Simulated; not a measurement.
Computed with PBE (plane waves, PAW) for diamond-structure germanium in a 64-atom cell, at the Γ point alone: the absolute pressures and energies are not converged with the k-mesh.

Input of a path-integral MD segment:

Input:
```yaml
crystal:
  lattice:
    - [11.52, 0.0, 0.0]
    - [0.0, 11.52, 0.0]
    - [0.0, 0.0, 11.52]
  atoms:
    - { symbol: Ge, position_ang: [0.04365748, 0.19892224, 2.86120994] }
    - { symbol: Ge, position_ang: [1.12154774, 4.60248675, 1.5444822] }
    - { symbol: Ge, position_ang: [-0.04198106, 3.1453932, 0.169523] }
    - { symbol: Ge, position_ang: [1.3960329, 1.59090045, 4.4209574] }
    - { symbol: Ge, position_ang: [2.75333994, 0.02951972, 0.30451372] }
    - { symbol: Ge, position_ang: [4.35535267, 4.47883735, 4.28483222] }
    - { symbol: Ge, position_ang: [2.71441122, 3.05027377, 3.02242048] }
    - { symbol: Ge, position_ang: [4.20253547, 1.42375072, 1.60792915] }
    - { symbol: Ge, position_ang: [-0.18445355, 0.23026124, 8.68969047] }
    - { symbol: Ge, position_ang: [1.52482044, 4.51279674, 7.24366609] }
    - { symbol: Ge, position_ang: [0.08003819, 3.02829179, 5.99026073] }
    - { symbol: Ge, position_ang: [1.32798718, 1.69830006, 10.18030653] }
    - { symbol: Ge, position_ang: [2.65323556, 0.26176127, 6.02753417] }
    - { symbol: Ge, position_ang: [4.51422888, 4.35137848, 10.31706014] }
    - { symbol: Ge, position_ang: [2.86129499, 3.08088062, 8.92042878] }
    - { symbol: Ge, position_ang: [4.19236898, 1.74034755, 7.29640821] }
    - { symbol: Ge, position_ang: [-0.20420922, 6.0548548, 3.18160258] }
    - { symbol: Ge, position_ang: [1.30422613, 10.04147087, 1.62555082] }
    - { symbol: Ge, position_ang: [-0.01807067, 8.84125799, 0.04040684] }
    - { symbol: Ge, position_ang: [1.3135822, 7.29605493, 4.47112765] }
    - { symbol: Ge, position_ang: [2.91508768, 5.82579012, 0.11841184] }
    - { symbol: Ge, position_ang: [4.00885413, 10.22792259, 4.69209665] }
    - { symbol: Ge, position_ang: [2.81141225, 8.71511415, 3.03836706] }
    - { symbol: Ge, position_ang: [4.29157947, 7.3627344, 1.64645724] }
    - { symbol: Ge, position_ang: [-0.01797566, 5.91055157, 8.76567429] }
    - { symbol: Ge, position_ang: [1.11697173, 10.19251682, 7.20588315] }
    - { symbol: Ge, position_ang: [-0.25922352, 8.6946835, 5.74010703] }
    - { symbol: Ge, position_ang: [1.36916107, 7.34382261, 10.21534779] }
    - { symbol: Ge, position_ang: [3.00793145, 5.9423147, 5.75788187] }
    - { symbol: Ge, position_ang: [4.04077069, 10.13408665, 10.12457234] }
    - { symbol: Ge, position_ang: [2.73896779, 8.72117364, 8.57846804] }
    - { symbol: Ge, position_ang: [4.29171714, 7.32069897, 7.4272089] }
    - { symbol: Ge, position_ang: [5.51633783, -0.12293816, 3.10277214] }
    - { symbol: Ge, position_ang: [7.42019684, 4.3648301, 1.39269687] }
    - { symbol: Ge, position_ang: [5.83518433, 2.73635334, 0.23216566] }
    - { symbol: Ge, position_ang: [6.99588747, 1.39849786, 4.42772242] }
    - { symbol: Ge, position_ang: [8.72859293, 0.13725137, 0.00445014] }
    - { symbol: Ge, position_ang: [9.92932131, 4.38993205, 4.69213544] }
    - { symbol: Ge, position_ang: [8.73784762, 2.98027641, 3.16977247] }
    - { symbol: Ge, position_ang: [10.10492542, 1.61956555, 1.43498716] }
    - { symbol: Ge, position_ang: [5.58383614, 0.11348569, 8.6332605] }
    - { symbol: Ge, position_ang: [7.07086247, 4.54683371, 7.22593413] }
    - { symbol: Ge, position_ang: [5.68952697, 3.114656, 5.92727827] }
    - { symbol: Ge, position_ang: [7.09862066, 1.4864645, 10.10567534] }
    - { symbol: Ge, position_ang: [8.46379035, 0.17460004, 5.91753826] }
    - { symbol: Ge, position_ang: [9.87928013, 4.49553437, 10.33435959] }
    - { symbol: Ge, position_ang: [8.45994671, 3.09883489, 8.85428234] }
    - { symbol: Ge, position_ang: [9.90942077, 1.69767696, 7.38294144] }
    - { symbol: Ge, position_ang: [5.85526618, 5.96474723, 2.77721651] }
    - { symbol: Ge, position_ang: [6.9508392, 10.11523168, 1.38061613] }
    - { symbol: Ge, position_ang: [5.61102897, 8.69607093, 0.11857944] }
    - { symbol: Ge, position_ang: [7.06125848, 7.36329233, 4.33303102] }
    - { symbol: Ge, position_ang: [8.73051765, 6.03193977, 0.14151384] }
    - { symbol: Ge, position_ang: [10.12412117, 10.50479052, 4.3446713] }
    - { symbol: Ge, position_ang: [8.68176515, 8.96774484, 2.97154607] }
    - { symbol: Ge, position_ang: [9.92799497, 7.53838309, 1.55472457] }
    - { symbol: Ge, position_ang: [5.85819949, 5.84935412, 8.94428346] }
    - { symbol: Ge, position_ang: [7.0300341, 10.31635241, 7.24639613] }
    - { symbol: Ge, position_ang: [5.68846737, 8.79205043, 5.86811442] }
    - { symbol: Ge, position_ang: [7.1099438, 7.45121556, 10.21056591] }
    - { symbol: Ge, position_ang: [8.45197297, 6.10248421, 5.82579669] }
    - { symbol: Ge, position_ang: [9.95543567, 10.26232354, 9.96857802] }
    - { symbol: Ge, position_ang: [8.51222048, 8.94678037, 8.77917123] }
    - { symbol: Ge, position_ang: [9.99585918, 7.35794915, 7.54660008] }
kpoints:
  mp_grid: { grid: [1, 1, 1] }
basis:
  ecutwfc: 420
  ecutrho_ratio: 4
  xc_grid: 2
hamiltonian:
  xc: pbe
  pseudopotentials: { kind: paw }
scf:
  occupations: { method: fermi_dirac, width: 0.0517 }
  n_extra_bands: 13
  lower_state_search: "off"
md:
  timestep: 2.0
  n_steps: 105
  ensemble: nvt_langevin
  temperature: 600.0
  friction: 0.0096
  initial_velocities: maxwell_boltzmann
  seed: 130831
  beads: auto
  quantum_up_to: 320.0
output:
  stress: true
```

Lines of its output, one a step:

```
3 beads hold the quantum spread of springs up to 320 cm⁻¹ to 0.44 % (root mean square; 1.0 % at the most)
md step     0: t =     0.00 fs  T =   590.6 K  F+E_penalty+E_count = -274866.37682635 eV  E_kin = 4.886028 eV  of the centre of 3 beads  E_kin of the nuclei = 4.963584 eV  beads 0.0000 Å about it  conserved = -274852.62546515 eV  P_inst = 3.0247 GPa  (9 SCF it…
md step     1: t =     2.00 fs  T =   607.1 K  F+E_penalty+E_count = -274866.33225141 eV  E_kin = 5.022548 eV  of the centre of 3 beads  E_kin of the nuclei = 4.965778 eV  beads 0.0028 Å about it  conserved = -274852.62543356 eV  P_inst = 3.0412 GPa  (19 SCF i…
md step     2: t =     4.00 fs  T =   610.9 K  F+E_penalty+E_count = -274866.30545549 eV  E_kin = 5.053414 eV  of the centre of 3 beads  E_kin of the nuclei = 4.971436 eV  beads 0.0053 Å about it  conserved = -274852.62516977 eV  P_inst = 3.0563 GPa  (21 SCF i…
md step     3: t =     6.00 fs  T =   622.1 K  F+E_penalty+E_count = -274866.29009519 eV  E_kin = 5.146078 eV  of the centre of 3 beads  E_kin of the nuclei = 4.978939 eV  beads 0.0075 Å about it  conserved = -274852.62521472 eV  P_inst = 3.0700 GPa  (21 SCF i…
md step     4: t =     8.00 fs  T =   640.2 K  F+E_penalty+E_count = -274866.28723742 eV  E_kin = 5.295866 eV  of the centre of 3 beads  E_kin of the nuclei = 4.987001 eV  beads 0.0094 Å about it  conserved = -274852.62523881 eV  P_inst = 3.0821 GPa  (21 SCF i…
md step     5: t =    10.00 fs  T =   616.2 K  F+E_penalty+E_count = -274866.29149172 eV  E_kin = 5.097953 eV  of the centre of 3 beads  E_kin of the nuclei = 4.995119 eV  beads 0.0109 Å about it  conserved = -274852.62491021 eV  P_inst = 3.0925 GPa  (21 SCF i…
md step     6: t =    12.00 fs  T =   608.5 K  F+E_penalty+E_count = -274866.30541677 eV  E_kin = 5.034309 eV  of the centre of 3 beads  E_kin of the nuclei = 5.003386 eV  beads 0.0121 Å about it  conserved = -274852.62487174 eV  P_inst = 3.1023 GPa  (21 SCF i…
md step     7: t =    14.00 fs  T =   607.9 K  F+E_penalty+E_count = -274866.33647414 eV  E_kin = 5.029298 eV  of the centre of 3 beads  E_kin of the nuclei = 5.010377 eV  beads 0.0130 Å about it  conserved = -274852.62487796 eV  P_inst = 3.1100 GPa  (21 SCF i…
md step     8: t =    16.00 fs  T =   603.0 K  F+E_penalty+E_count = -274866.38426933 eV  E_kin = 4.988165 eV  of the centre of 3 beads  E_kin of the nuclei = 5.015025 eV  beads 0.0137 Å about it  conserved = -274852.62514625 eV  P_inst = 3.1129 GPa  (21 SCF i…
md step     9: t =    18.00 fs  T =   603.5 K  F+E_penalty+E_count = -274866.44087903 eV  E_kin = 4.992459 eV  of the centre of 3 beads  E_kin of the nuclei = 5.019115 eV  beads 0.0142 Å about it  conserved = -274852.62502119 eV  P_inst = 3.1129 GPa  (21 SCF i…
md step    10: t =    20.00 fs  T =   606.7 K  F+E_penalty+E_count = -274866.50128150 eV  E_kin = 5.018601 eV  of the centre of 3 beads  E_kin of the nuclei = 5.023182 eV  beads 0.0146 Å about it  conserved = -274852.62519424 eV  P_inst = 3.1114 GPa  (21 SCF i…
md step    11: t =    22.00 fs  T =   617.5 K  F+E_penalty+E_count = -274866.56896699 eV  E_kin = 5.108275 eV  of the centre of 3 beads  E_kin of the nuclei = 5.026043 eV  beads 0.0149 Å about it  conserved = -274852.62554920 eV  P_inst = 3.1086 GPa  (23 SCF i…
md step    12: t =    24.00 fs  T =   658.6 K  F+E_penalty+E_count = -274866.64657253 eV  E_kin = 5.447983 eV  of the centre of 3 beads  E_kin of the nuclei = 5.028195 eV  beads 0.0153 Å about it  conserved = -274852.62601293 eV  P_inst = 3.1051 GPa  (24 SCF i…
md step    13: t =    26.00 fs  T =   659.4 K  F+E_penalty+E_count = -274866.72097084 eV  E_kin = 5.454753 eV  of the centre of 3 beads  E_kin of the nuclei = 5.030106 eV  beads 0.0156 Å about it  conserved = -274852.62607971 eV  P_inst = 3.1021 GPa  (24 SCF i…
md step    14: t =    28.00 fs  T =   669.9 K  F+E_penalty+E_count = -274866.77812865 eV  E_kin = 5.541748 eV  of the centre of 3 beads  E_kin of the nuclei = 5.031288 eV  beads 0.0157 Å about it  conserved = -274852.62629914 eV  P_inst = 3.1009 GPa  (24 SCF i…
md step    15: t =    30.00 fs  T =   691.4 K  F+E_penalty+E_count = -274866.81614003 eV  E_kin = 5.719792 eV  of the centre of 3 beads  E_kin of the nuclei = 5.033186 eV  beads 0.0159 Å about it  conserved = -274852.62636372 eV  P_inst = 3.1016 GPa  (24 SCF i…
md step    16: t =    32.00 fs  T =   698.0 K  F+E_penalty+E_count = -274866.83869956 eV  E_kin = 5.774666 eV  of the centre of 3 beads  E_kin of the nuclei = 5.035787 eV  beads 0.0162 Å about it  conserved = -274852.62636506 eV  P_inst = 3.1004 GPa  (24 SCF i…
md step    17: t =    34.00 fs  T =   704.2 K  F+E_penalty+E_count = -274866.84472685 eV  E_kin = 5.825254 eV  of the centre of 3 beads  E_kin of the nuclei = 5.038401 eV  beads 0.0163 Å about it  conserved = -274852.62654341 eV  P_inst = 3.0974 GPa  (24 SCF i…
md step    18: t =    36.00 fs  T =   696.0 K  F+E_penalty+E_count = -274866.83182796 eV  E_kin = 5.757458 eV  of the centre of 3 beads  E_kin of the nuclei = 5.040290 eV  beads 0.0164 Å about it  conserved = -274852.62647936 eV  P_inst = 3.0928 GPa  (24 SCF i…
md step    19: t =    38.00 fs  T =   683.0 K  F+E_penalty+E_count = -274866.80465101 eV  E_kin = 5.650171 eV  of the centre of 3 beads  E_kin of the nuclei = 5.040666 eV  beads 0.0165 Å about it  conserved = -274852.62630552 eV  P_inst = 3.0865 GPa  (24 SCF i…
md step    20: t =    40.00 fs  T =   708.8 K  F+E_penalty+E_count = -274866.76288025 eV  E_kin = 5.863959 eV  of the centre of 3 beads  E_kin of the nuclei = 5.039168 eV  beads 0.0163 Å about it  conserved = -274852.62670859 eV  P_inst = 3.0806 GPa  (24 SCF i…
md step    21: t =    42.00 fs  T =   694.8 K  F+E_penalty+E_count = -274866.70300851 eV  E_kin = 5.747504 eV  of the centre of 3 beads  E_kin of the nuclei = 5.037180 eV  beads 0.0161 Å about it  conserved = -274852.62634942 eV  P_inst = 3.0768 GPa  (24 SCF i…
md step    22: t =    44.00 fs  T =   685.0 K  F+E_penalty+E_count = -274866.62671727 eV  E_kin = 5.666561 eV  of the centre of 3 beads  E_kin of the nuclei = 5.037476 eV  beads 0.0160 Å about it  conserved = -274852.62647478 eV  P_inst = 3.0761 GPa  (23 SCF i…
md step    23: t =    46.00 fs  T =   661.4 K  F+E_penalty+E_count = -274866.53852630 eV  E_kin = 5.471279 eV  of the centre of 3 beads  E_kin of the nuclei = 5.040217 eV  beads 0.0162 Å about it  conserved = -274852.62630520 eV  P_inst = 3.0777 GPa  (22 SCF i…
md step    24: t =    48.00 fs  T =   655.6 K  F+E_penalty+E_count = -274866.45056804 eV  E_kin = 5.423475 eV  of the centre of 3 beads  E_kin of the nuclei = 5.043517 eV  beads 0.0164 Å about it  conserved = -274852.62630711 eV  P_inst = 3.0775 GPa  (22 SCF i…
md step    25: t =    50.00 fs  T =   637.5 K  F+E_penalty+E_count = -274866.37113481 eV  E_kin = 5.274133 eV  of the centre of 3 beads  E_kin of the nuclei = 5.046330 eV  beads 0.0167 Å about it  conserved = -274852.62596192 eV  P_inst = 3.0743 GPa  (21 SCF i…
md step    26: t =    52.00 fs  T =   646.2 K  F+E_penalty+E_count = -274866.29973995 eV  E_kin = 5.345573 eV  of the centre of 3 beads  E_kin of the nuclei = 5.048778 eV  beads 0.0169 Å about it  conserved = -274852.62611138 eV  P_inst = 3.0690 GPa  (21 SCF i…
md step    27: t =    54.00 fs  T =   609.8 K  F+E_penalty+E_count = -274866.23484602 eV  E_kin = 5.044408 eV  of the centre of 3 beads  E_kin of the nuclei = 5.049989 eV  beads 0.0171 Å about it  conserved = -274852.62588637 eV  P_inst = 3.0609 GPa  (21 SCF i…
md step    28: t =    56.00 fs  T =   605.4 K  F+E_penalty+E_count = -274866.17449042 eV  E_kin = 5.007918 eV  of the centre of 3 beads  E_kin of the nuclei = 5.048686 eV  beads 0.0171 Å about it  conserved = -274852.62580295 eV  P_inst = 3.0513 GPa  (21 SCF i…
md step    29: t =    58.00 fs  T =   606.7 K  F+E_penalty+E_count = -274866.11290432 eV  E_kin = 5.018768 eV  of the centre of 3 beads  E_kin of the nuclei = 5.045333 eV  beads 0.0168 Å about it  conserved = -274852.62606393 eV  P_inst = 3.0419 GPa  (21 SCF i…
md step    30: t =    60.00 fs  T =   611.4 K  F+E_penalty+E_count = -274866.05441964 eV  E_kin = 5.058121 eV  of the centre of 3 beads  E_kin of the nuclei = 5.042680 eV  beads 0.0166 Å about it  conserved = -274852.62614802 eV  P_inst = 3.0321 GPa  (21 SCF i…
md step    31: t =    62.00 fs  T =   593.7 K  F+E_penalty+E_count = -274866.00808401 eV  E_kin = 4.911669 eV  of the centre of 3 beads  E_kin of the nuclei = 5.041759 eV  beads 0.0165 Å about it  conserved = -274852.62581818 eV  P_inst = 3.0209 GPa  (21 SCF i…
md step    32: t =    64.00 fs  T =   609.7 K  F+E_penalty+E_count = -274865.96678954 eV  E_kin = 5.043921 eV  of the centre of 3 beads  E_kin of the nuclei = 5.042569 eV  beads 0.0165 Å about it  conserved = -274852.62627448 eV  P_inst = 3.0085 GPa  (20 SCF i…
md step    33: t =    66.00 fs  T =   608.3 K  F+E_penalty+E_count = -274865.92439546 eV  E_kin = 5.031880 eV  of the centre of 3 beads  E_kin of the nuclei = 5.042440 eV  beads 0.0164 Å about it  conserved = -274852.62622537 eV  P_inst = 2.9963 GPa  (20 SCF i…
md step    34: t =
```
